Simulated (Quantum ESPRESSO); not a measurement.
The end of a Quantum ESPRESSO log for Gd (P6_3/mmc, 2 atoms in the cell) (DFT, LDA (PZ), plane waves, SSSP 1.1.2 efficiency (PBE) pseudopotentials):

```
     Self-consistent Calculation

     iteration #  1     ecut=    50.00 Ry     beta= 0.50

---- Real-time Memory Report at c_bands before calling an iterative solver
           590 MiB given to the printing process from OS
            71 MiB allocation reported by mallinfo(arena+hblkhd)
------------------

     total energy              =   -1333.01435665 Ry
     estimated scf accuracy    <       4.45183855 Ry

     total magnetization       =     8.00 Bohr mag/cell
     absolute magnetization    =     8.91 Bohr mag/cell

     iteration #  2     ecut=    50.00 Ry     beta= 0.50

   [... lines left out ...]
     absolute magnetization    =    11.93 Bohr mag/cell

     iteration #  8     ecut=    50.00 Ry     beta= 0.50

---- Real-time Memory Report at c_bands before calling an iterative solver
           630 MiB given to the printing process from OS
           114 MiB allocation reported by mallinfo(arena+hblkhd)
------------------

     WARNING: integrated charge=    36.05007593, expected=    36.00000000

 %%%%%%%%%%%%%%%%%%%%%%%%%%%%%%%%%%%%%%%%%%%%%%%%%%%%%%%%%%%%%%%%%%%%%%%%%%%%%%
     Error in routine electrons (1):
     charge is wrong
 %%%%%%%%%%%%%%%%%%%%%%%%%%%%%%%%%%%%%%%%%%%%%%%%%%%%%%%%%%%%%%%%%%%%%%%%%%%%%%

     stopping ...
```

Main settings of its input:

- ecutwfc: 50 Ry
- ecutrho: 400 Ry
- occupations: smearing
- smearing: mp
- degauss: 0.0036749 Ry
- nspin: 2
- input_dft: pz
- potentials: {Gd: Gd.GGA-PBE-paw-v1.0.UPF}
- K_POINTS: automatic 5 5 3 0 0 0
- conv_thr: 1e-11 Ry
- mixing_beta: 0.5

What can be behind this stop?

Most likely too few bands. The run had 22 bands per spin for 36 electrons, and the total magnetization of 8.00 Bohr mag/cell is what results when all 22 spin-up bands are full. That leaves no empty spin-up states for the 5d and 6s electrons next to the filled 4f shell. The remedy to try is a larger nbnd, which was not tested here.

The starting cell comes from a database of computed structures (which also holds hypothetical and non-ambient phases and stackings), without a prior relaxation at this level. Its lattice was rescaled by a random factor within 2.5 % of one.
